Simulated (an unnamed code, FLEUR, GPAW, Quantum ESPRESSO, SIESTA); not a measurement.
CoPdO2 (R-3m, 4 atoms in the cell) computed with different codes at matched settings

Self-consistent single point.

```yaml
crystal:
  lattice:
    - [1.40220, 0.80956, 5.83504]
    - [-1.40220, 0.80956, 5.83504]
    - [0.00000, -1.61912, 5.83504]
  atoms:
    - { symbol: Co, position: [0.50000, 0.50000, 0.50000], spin: 3.0 }
    - { symbol: Pd, position: [0.00000, 0.00000, 0.00000] }
    - { symbol: O, position: [0.88753, 0.88753, 0.88753] }
    - { symbol: O, position: [0.11247, 0.11247, 0.11247] }
```
(The spins are starting values, not results.)

All programs got the same cell, k-point mesh and kind of occupations, and the same starting moments (in the unnamed code's words: kpoints.mp_grid.grid = 9 9 9; magnetization.spin_polarized = true; scf.occupations.method = gaussian; scf.occupations.width = 0.01 Ry); potentials, basis and cutoffs are each program's usual ones.

```json
[
 {"code": "SIESTA", "model": "GGA PBE, numerical atomic orbitals DZP, PseudoDojo PBE standard norm-conserving potentials (rewritten from UPF to PSML)", "pressure (GPa)": "17.28", "largest force (eV/Å)": "0.033", "k-points": "365", "cutoff": "grid 350 Ry"},
 {"code": "unnamed code", "model": "PBE, PAW files", "pressure (GPa)": "14.14", "largest force (eV/Å)": "0.063", "k-points": "85", "cutoff": "30.9 Ry"},
 {"code": "GPAW", "model": "PBE, GPAW PAW datasets PBE (gpaw-data 1.0.1)", "pressure (GPa)": "–", "largest force (eV/Å)": "0.118", "k-points": "85", "cutoff": "950 eV"},
 {"code": "Quantum ESPRESSO", "model": "PBE, GBRV 1.5 ultrasoft (PBE) pseudopotentials", "pressure (GPa)": "14.99", "largest force (eV/Å)": "0.059", "k-points": "85", "cutoff": "50 Ry"},
 {"code": "FLEUR", "model": "PBE, all-electron FLAPW (FLEUR), scalar-relativistic valence", "pressure (GPa)": "–", "largest force (eV/Å)": "0.077", "k-points": "85", "cutoff": "Kmax 4.8 1/bohr"}
]
```

A dash marks a value that a program does not give, or that is left out as unsure.

The spread over the programs that give each value: pressure within 3.14 GPa; largest force within 0.085 eV/Å in size, its direction left aside.

The starting cell comes from a database of computed structures (which also holds hypothetical and non-ambient phases and stackings), without a prior relaxation at this level. Its lattice was rescaled by a random factor within 2.5 % of one. On the unnamed code's run: The starting moments vanished: the run ended non-magnetic, which need not be the lowest state. The program warned that a starting moment was not kept. In the base run, with a pressure of about 15 GPa the cell is away from its equilibrium volume at this level.

Question: Why do the programs differ, and what cannot be compared?

Answer: Differences of this kind can come from the potentials, where these differ, and from what each basis and cutoff leave unconverged. The valence holds different numbers of electrons (SIESTA 47, the unnamed code 47, GPAW 37, Quantum ESPRESSO 45, FLEUR 43). The zero of total energies and Fermi levels follows the potentials and each program's conventions, so they are not compared here. SIESTA uses small atom-centred bases, whose incompleteness enters pressures, forces and empty levels differently from a plane-wave cutoff. FLEUR treats all electrons, but the usual bases taken here (sphere radii, linearisation, local orbitals, empty states) were not tested for convergence, so the values are no reference for the others. The unnamed code's pressure is given at a fixed set of plane waves, as the other plane-wave codes print theirs; with its correction for the finite basis it is 14.58 GPa (the shift of 0.45 GPa shows how far the cutoff is from converged). The unnamed code's smearing width was typed as a rounded value in Ry, and it matches the others to well under one per cent. The pressure of GPAW is left out: its cutoff lies under the one at which its stress was checked. The programs reduce the same mesh by symmetry to different extents, which changes the work and not the result. In the pressure, SIESTA (by 2.72) lies more than 1 GPa from the median of the plane-wave programs. In the force vectors, Quantum ESPRESSO (by 0.123) and FLEUR (by 0.140) lie more than 0.08 eV/Å from the median of the plane-wave programs: their forces on the oxygen atoms point the opposite way, which the sizes in the table do not show.

Left out of this page: ABINIT (stopped by limits of time or memory).

Keys are those of the unnamed code.
